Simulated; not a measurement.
**Li₂MnO₃ (C2/m, No. 12)**

All values below come from BLYP (PAW).

Settings: plane-wave cutoff 520 eV, 8×8×8 k mesh, Fermi–Dirac smearing 0.01 eV, spin-polarised with parallel moments, scalar-relativistic PAW data made under PBE.

Cell (relaxed at this level):

```yaml
crystal:
  lattice:
    - [4.32753, 2.50417, 0.00288]
    - [4.32753, -2.50417, -0.00288]
    - [0.00000, -1.69929, -4.80629]
  atoms:
    - { symbol: Li, position: [0.50000, 0.50000, 0.00000] }
    - { symbol: Li, position: [0.00000, 0.00000, 0.50000] }
    - { symbol: Li, position: [0.33727, 0.33727, 0.50000] }
    - { symbol: Li, position: [0.66273, 0.66273, 0.50000] }
    - { symbol: Mn, position: [0.83287, 0.83287, 0.00000] }
    - { symbol: Mn, position: [0.16713, 0.16713, 0.00000] }
    - { symbol: O, position: [0.21743, 0.78257, 0.22713] }
    - { symbol: O, position: [0.78257, 0.21743, 0.77287] }
    - { symbol: O, position: [0.93368, 0.42479, 0.22243] }
    - { symbol: O, position: [0.57521, 0.06632, 0.22243] }
    - { symbol: O, position: [0.06632, 0.57521, 0.77757] }
    - { symbol: O, position: [0.42479, 0.93368, 0.77757] }
```

| Property | Result |
|---|---|
| bulk modulus | 108 GPa |
| band gap | 1.50 eV (direct) |
| direct gap at Γ | 2.10 eV |
| pressure derivative B′ of the bulk modulus | 4.5 |

Note: the magnetic order was assumed, not searched for or taken from measurement; the relaxation could not lower the start's symmetry, so the cell can be a saddle point above a distorted one; the volume lies 5 % above that of the published cell; without U or exact exchange, gaps and moments of open d shells tend to come out too small; the bulk modulus comes from volumes at which shape and atoms were relaxed.

The run started spin-polarised and ended ferromagnetic, with 6.0 μB per cell; the real crystal orders antiferromagnetically.

Computed values are for the static lattice.

Computing time: roughly 30 core-minutes.

The program is an electronic-structure code.
